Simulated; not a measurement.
Start from AlSb in the zinc blende structure (space group F-43m, No. 216; a = 6.1570 Å). Axes: x, y, z lie along the cube axes.

Level of theory: DFT with PBEsol, PAW potentials and a 420 eV plane-wave cutoff, no spin-orbit coupling.

For the base:

The volume per atom is 29.18 Å³ and the band gap comes out as 1.14 eV.

Now apply this change: tensile biaxial strain of 3.38 % in the plane normal to [001], as in epitaxy on a mismatched substrate; the out-of-plane cell vector and the atoms relax.

Q: How does this affect the volume per atom and band gap?

A: The volume per atom increases by 0.916 Å³ to 30.09 Å³; the band gap decreases by 0.44 eV (1.14 eV → 0.70 eV).

With Sb present, leaving out spin-orbit coupling can change the band edges. Whether these cells are dynamically stable was not tested.
